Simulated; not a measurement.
The reference is HfN in the rock salt structure (space group Fm-3m, No. 225; a = 4.548 Å; relaxed with 0.1 eV smearing). Axes: x, y, z lie along the cube axes.

(Cell as relaxed with PBE.)

Levels (PAW): PBE (420 eV, without spin-orbit coupling); PBEsol (420 eV, spin-orbit coupling left out).

Each level relaxes its own structure.

```json
[
 {"base": "volume per atom", "PBE": "11.76 Å³", "PBEsol": "11.40 Å³"},
 {"base": "lattice parameter a", "PBE": "454.8 pm", "PBEsol": "450.2 pm"},
 {"base": "band gap", "PBE": "zero", "PBEsol": "zero"}
]
```

The change: tensile biaxial strain of 1.01 % in the plane normal to [110], as in epitaxy on a mismatched substrate; the out-of-plane cell vector and the atoms relax.

```json
[
 {"quantity": "energy relative to the base (free energy F)", "PBE": "+3.7 meV/atom", "PBEsol": "…"},
 {"quantity": "mean in-plane stress (compression positive)", "PBE": "-4.9 GPa", "PBEsol": "…"},
 {"quantity": "shortest interatomic distance", "PBE": "227.7 pm", "PBEsol": "…"}
]
```

**Question.** What does PBEsol give?

**Answer.** 
- energy relative to the base (free energy F), PBEsol: +3.9 meV/atom
- mean in-plane stress (compression positive), PBEsol: -5.3 GPa
- shortest interatomic distance, PBEsol: 225.4 pm

PBE's in-plane stress lies 0.4 GPa above PBEsol's; PBE's shortest interatomic distance lies 2.3 pm above PBEsol's (1.0 %). Neither level is exact; PBEsol is the comparison here, not a measurement.

A biaxial case was relaxed in a doubled cell and then solved in the primitive one. No phonon test of stability was made. All final runs are without spin polarisation. An odd electron count without spin: HfN.
